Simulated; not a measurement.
## Ti2GaC: element substitutions

Base system: Ti₂GaC (space group P6_3/mmc, No. 194; a = 3.045 Å, c = 13.292 Å; a cell from a computed database, its experimental status unchecked).

Each row replaces one element on all its sites; cell and atoms are relaxed.

Computed with an electronic-structure code, PBEsol, PAW, cutoff 420 eV, spin-orbit coupling left out.

| case | volume per atom | c/a ratio |
|---|---|---|
| base | 13.34 Å³ | 4.366 |
| C → Sn | 17.85 Å³ | 5.792 |
| C → Pb | 18.63 Å³ | 5.630 |
| Ga → Al | ? | ? |

**Question.** Complete the table.

**Answer.** 
- Ga → Al, volume per atom: 13.62 Å³
- Ga → Al, c/a ratio: 4.490

Stability against distortions was not tested. As relaxed here, Ti2GaSn and Ti2GaPb are hypothetical phases, not in the database extracts checked. For Ti2AlC in this form, whether it has been made was not checked. The final runs are not spin-polarised. Ti2GaSn and Ti2GaPb changed shape or symmetry markedly on relaxing and may have left the parent's structure type. Ti2GaSn and Ti2GaPb have a high density of states at the Fermi level and may be magnetic at this level.
